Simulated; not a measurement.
## Migration barriers: interstitial O in zinc-blende AlSb, charge state -2

Defect: interstitial O in zinc-blende AlSb, charge state -2. Computed with PBE, PAW (plane waves to 420 eV).

Cell of 64 host sites held at the relaxed PBE lattice; one k-point at (0.250, 0.250, 0.250); Fermi-Dirac width 0.01 eV, spin-restricted; finite-size errors left in. Energies are static. Spin-orbit coupling is left out. The charge state is imposed; whether it is stable for some Fermi level was not computed. Sites that were not tried may lie lower.

Barriers: single points on a 2×2×2 k-point mesh shifted by half a step at the bands' geometries.

```csv
Route,Start site over the lowest site run (eV),Hop of the farthest-moving atom (Å),Forward barrier (eV),Backward barrier (eV),Neighbours of that atom at the start,Neighbours of that atom at the saddle,Saddle order,"Forward, on the band's own sampling (eV)"
"several atoms move together, Al the farthest (a rearrangement that moves the defect's centre by under 1 Å)",0.00,0.84,0.27,0.27,O at 1.87 Å,O at 1.97 Å,"inconclusive, on a symmetry element",0.24
```

Paths come from nudged elastic bands with a climbing image.  A band can be held on a symmetry element, so unchecked saddle points there may be too high.

The whole set of runs took roughly 5 core-hours.
